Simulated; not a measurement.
InS on InS (facing atoms over hollows or bridges; InS a predicted or substrate-bound sheet, here free), space group P-3m1.

```
CELL_PARAMETERS angstrom
      3.87341     0.00000     0.00000
     -1.93670     3.35447     0.00000
      0.00000     0.00000    31.50000
ATOMIC_POSITIONS crystal
  S  0.66667 0.33333 0.28889
  In 0.33333 0.66667 0.32680
  In 0.33333 0.66667 0.41561
  S  0.66667 0.33333 0.45329
  S  0.33333 0.66667 0.54671
  In 0.66667 0.33333 0.58439
  In 0.66667 0.33333 0.67320
  S  0.33333 0.66667 0.71111
```

Computed with PBE+D3(BJ) (plane waves to 420 eV, PAW). No spin–orbit coupling; PBE gaps are too small against experiment. Its k-point mesh 9×9×1, Fermi–Dirac width 0.01 eV. A dipole correction is on.

Q: List the levels next to the gap at Γ of this 1×1 cell's zone, from the top of the valence band (the table ends after a fixed count of bands, which can cut a degenerate set).

A: 
| band | E − E_v (eV) |
|---|---|
| v4 | -0.920 |
| v3 | -0.920 |
| v2 | -0.695 |
| v1 | -0.036 |
| c1 | 1.407 |
| c2 | 1.953 |
| c3 | 2.973 |
| c4 | 3.054 |
